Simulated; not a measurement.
# Response to strain in GaS

The reference is GaS in the beta-GaS type structure (space group P6_3/mmc, No. 194; a = 3.5908 Å, c = 15.4499 Å; layered, stacked along the Cartesian z axis). Axes: x lies along a and z along c of the hexagonal cell.

Strains are applied to the cell and any free atomic positions relax; under biaxial strain the out-of-plane vector relaxes too.

Levels (PAW, earlier PAW set): PBE-D3(BJ) (420 eV, no spin-orbit coupling); PBEsol-D3(BJ) (420 eV, scalar-relativistic without spin-orbit coupling).

The base cell above is that of PBE-D3(BJ); each level relaxes its own structures.

```json
[
 {"case": "biaxial strain +0.85 %, plane normal [001], relaxed out of plane", "shift of the gap caused by the change, PBE-D3(BJ)": "-0.11 eV", "shift of the gap caused by the change, PBEsol-D3(BJ)": "-0.06 eV"},
 {"case": "isotropic strain −1.95 %", "shift of the gap caused by the change, PBE-D3(BJ)": "-0.09 eV", "shift of the gap caused by the change, PBEsol-D3(BJ)": "-0.22 eV"},
 {"case": "tensor shear ε_xz = +1.55 %", "shift of the gap caused by the change, PBE-D3(BJ)": "-0.01 eV", "shift of the gap caused by the change, PBEsol-D3(BJ)": "-0.01 eV"}
]
```

The two levels differ by at most about 0.14 eV. They disagree on the order of isotropic strain −1.95 % and biaxial strain +0.85 %, plane normal [001], relaxed out of plane.

Stability against distortions was not tested.
